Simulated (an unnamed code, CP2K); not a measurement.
An unnamed-code input for a self-consistent single point of InSe (R3m, 4 atoms in the cell) (DFT, LDA (PW92), plane waves, PAW files made with PBE):

Unnamed-code input:
```yaml
crystal:
  lattice:
    - [1.98287800, 1.14481500, 8.43635300]
    - [-1.98287800, 1.14481500, 8.43635300]
    - [0.00000000, -2.28963100, 8.43635300]
  atoms:
    - { symbol: In, position: [0.11035000, 0.11035000, 0.11035000] }
    - { symbol: In, position: [0.00183000, 0.00183000, 0.00183000] }
    - { symbol: Se, position: [0.61971300, 0.61971300, 0.61971300] }
    - { symbol: Se, position: [0.82580700, 0.82580700, 0.82580700] }
kpoints:
  mp_grid: { grid: [6, 6, 6] }
hamiltonian:
  xc: lda
  pseudopotentials: { paw: { folder: ./paw }, kind: paw }
scf:
  occupations: { method: fixed }
output:
  forces: true
  eigenvalues: true
  stress: true
```

**Question.** Translate this input to CP2K.

**Answer.** One input that does it (others would too):

```
&GLOBAL
  PROJECT calc
  RUN_TYPE ENERGY_FORCE
  PRINT_LEVEL LOW
&END GLOBAL
&FORCE_EVAL
  METHOD Quickstep
  STRESS_TENSOR ANALYTICAL
  &DFT
    BASIS_SET_FILE_NAME BASIS_MOLOPT
    POTENTIAL_FILE_NAME GTH_POTENTIALS
    &QS
      METHOD GPW
      EPS_DEFAULT 1E-11
    &END QS
    &MGRID
      CUTOFF 500
      REL_CUTOFF 40
      NGRIDS 5
    &END MGRID
    &SCF
      SCF_GUESS ATOMIC
      EPS_SCF 1E-6
      MAX_SCF 100
      ADDED_MOS 7
      &DIAGONALIZATION
        ALGORITHM STANDARD
      &END DIAGONALIZATION
      &MIXING
        METHOD BROYDEN_MIXING
        ALPHA 0.2
        NBUFFER 8
      &END MIXING
    &END SCF
    &KPOINTS
      SCHEME MONKHORST-PACK 6 6 6
      GAMMA_CENTERED T
    &END KPOINTS
    &XC
      &XC_FUNCTIONAL PADE
      &END XC_FUNCTIONAL
    &END XC
    &PRINT
      &MO
        EIGENVALUES T
        OCCUPATION_NUMBERS T
        NDIGITS 8
        FILENAME mo
        &EACH
          QS_SCF 0
        &END EACH
        ADD_LAST NUMERIC
      &END MO
      &MULLIKEN OFF
      &END MULLIKEN
    &END PRINT
  &END DFT
  &SUBSYS
    &CELL
      A 8.74153600 0.00000000 0.00000000
      B 7.84196800 3.86238200 0.00000000
      C 7.84196800 1.82643400 3.40325400
      PERIODIC XYZ
    &END CELL
    &COORD
      SCALED
      In       0.11035000     0.11035000     0.11035000
      In       0.00183000     0.00183000     0.00183000
      Se       0.61971300     0.61971300     0.61971300
      Se       0.82580700     0.82580700     0.82580700
    &END COORD
    &KIND In
      BASIS_SET DZVP-MOLOPT-SR-GTH
      POTENTIAL GTH-PADE-q13
    &END KIND
    &KIND Se
      BASIS_SET DZVP-MOLOPT-SR-GTH
      POTENTIAL GTH-PADE-q6
    &END KIND
  &END SUBSYS
  &PRINT
    &FORCES ON
    &END FORCES
    &STRESS_TENSOR ON
    &END STRESS_TENSOR
  &END PRINT
&END FORCE_EVAL
```

Basis settings and potentials, where a program has them, do not carry over. This input uses DFT LDA (Pade form), GPW, DZVP-MOLOPT-SR-GTH basis, GTH-PADE potentials (GTH_POTENTIALS). LDA parametrisations can differ slightly between programs.

The starting cell comes from a database of computed structures (which also holds hypothetical and non-ambient phases and stackings), without a prior relaxation at this level. For this run, on top of that: lattice scaled by 0.98.
